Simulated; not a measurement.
The reference is Mg (space group R-3m, No. 166; a = 3.1779 Å, c = 23.2406 Å (hexagonal axes); a cell from a computed database, its experimental status unchecked; relaxed with 0.1 eV smearing).

The values are results of PBEsol, spin-orbit coupling left out, not measurements.

Base values:

```
Item        Value
--------  -------
Pressure  0.0 GPa
Band gap     zero
```

One thing is altered: the cell is scaled by 0.9789 in all directions, atoms relaxed at fixed cell.

Task: What happens to the energy relative to the base, pressure and band gap?

Result: The energy goes up by 11 meV/atom; the pressure (mean of the normal stresses, compression positive) goes from zero to 2.7 GPa; the band gap remains zero.

The cells carry an imposed strain or load. Stability against distortions was not tested. This is not the structure that Mg has at room temperature and ambient pressure.
